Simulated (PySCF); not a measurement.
PySCF 2.14.0, BP86/def2-svp, df: Nb(S)(OMe)(Me)2 (C[O][Nb]([CH3])([CH3])=[S]), 15 atoms. The geometry is a generated start, not checked to be a minimum at this level.

| Property | Value |
|---|---|
| task | energy |
| method | bp86 |
| basis | def2-svp |
| two-electron scheme | density fitting |
| mol.max_memory | 3000 MB |
| mf.max_cycle | 100 |
| mf.init_guess | minao (default) |
| mf.DIIS | CDIIS (default) |
| mf.conv_tol | 1e-09 (default) |
| mf.grids.level | 3 (default) |
| effective core potentials | those of the basis set, past Kr |
| basis functions | 150 |
| grid points | 186032 |

```xyz
15

Nb     0.4345     0.1591     0.1919
S      2.6361     0.3883     0.4145
O     -0.1379    -0.7196    -1.2593
C     -0.2596    -1.4040    -2.4467
H     -0.1915    -0.7001    -3.2895
H      0.5462    -2.1500    -2.5333
H     -1.2280    -1.9177    -2.4945
C     -0.2256     2.3042     0.4024
H     -0.6701     2.4386     1.4061
H     -0.9933     2.5958    -0.3260
H      0.5913     3.0301     0.3137
C     -0.0526    -0.8679     2.1439
H     -0.0468    -1.9612     2.0495
H     -1.0599    -0.5843     2.4887
H      0.6573    -0.6113     2.9386
```

Charge 0 and multiplicity 1 are set for this test and not shown to be the ground state.

One run each on 2 threads, 1 BLAS thread. Values of diis_space tried: 3, 5, 8 (default), 12, 20.

Which value of diis_space needs the fewest Fock builds, and what happens away from it?

Fewest Fock builds, within one of each other: 12 with 23, 20 with 22. The count rises to 25 at 8 (default). The run ends without SCF convergence in 100 cycles at 3, 5.

```json
[
 {"diis_space": "3", "Fock builds": "101", "end": "no convergence"},
 {"diis_space": "5", "Fock builds": "27", "end": "no convergence"},
 {"diis_space": "8 (default)", "Fock builds": "25", "end": "same solution"},
 {"diis_space": "12", "Fock builds": "23", "end": "same solution"},
 {"diis_space": "20", "Fock builds": "22", "end": "same solution"}
]
```
